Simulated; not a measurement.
Input:

```yaml
crystal:
  lattice:
    - [0.00000, 3.19416, 3.19416]
    - [3.19416, 0.00000, 3.19416]
    - [3.19416, 3.19416, 0.00000]
  atoms:
    - { symbol: Mg, position: [0.25000, 0.25000, 0.25000] }
    - { symbol: Mg, position: [0.75000, 0.75000, 0.75000] }
    - { symbol: Sn, position: [0.00000, 0.00000, 0.00000] }
```

The numbers are results of PBEsol, rigid bands (plane waves, PAW, scalar-relativistic), not measurements. Condition of this run: hydrostatic pressure 10 GPa (the target of the relaxation). Cell: cell and atoms relaxed with PBEsol, then loaded as said.

Problem. Is this a good metal at this level?

Solution. No gap shows at this level, but r2SCAN opens one on the same cell, so the missing gap may be the functional's error (that test had no spin-orbit coupling). N(E_F) = 0.168 states/eV a cell at 300 K and the Drude plasma energy along the best axis is 0.73 eV, against 9 to 13 eV for Cu, Ag and Al at such levels.

Spin-orbit coupling is left out; it can open or close a small gap.
